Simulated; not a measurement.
Band offset of SrTiO3/SrZrO3 (001) on SrZrO3 by the potential line-up, from a (001) superlattice of 4 unit cells of SrTiO3 and 5 of SrZrO3 (both in the cubic perovskite type), in-plane lattice that of SrZrO3; the cell holds Sr9O27Ti4Zr5 (SrZrO3 held in this type, which need not be the stable form; untilted and non-polar, as the cell's symmetry holds it, where a distortion can lie lower). Offsets are the edge of SrZrO3 less that of SrTiO3.

Values marked by level come from PBE (plane waves to 420 eV, PAW); HSE06 (plane waves to 420 eV, PAW). Geometries and values that name no level are of the first. Spin–orbit coupling is left out; the runs are not spin-polarised; PBE gaps are too small against experiment. Its k-point mesh 6×6×1, Fermi–Dirac width 0.01 eV. HSE06 ran on meshes of its own (4×4×1, 5×5×5); its edges and gaps are taken over the mesh and over extra points off it, mostly where PBE has its edges.

```
quantity (eV)                                        SrTiO3  SrZrO3
---------------------------------------------------  ------  ------
valence edge over the bulk's mean potential (HSE06)   4.011   4.367
conduction edge over the same (HSE06)                 7.037   9.185
```

In the superlattice the mean electrostatic potential energy in SrZrO3 lies -0.566 eV against that in SrTiO3 (PBE).

### Question
Work out the offsets and the type of alignment.

### Answer
Valence: 4.367 − (4.011) + (-0.566) = -0.21 eV. Conduction: 9.185 − (7.037) + (-0.566) = +1.58 eV. The junction is type I (straddling).
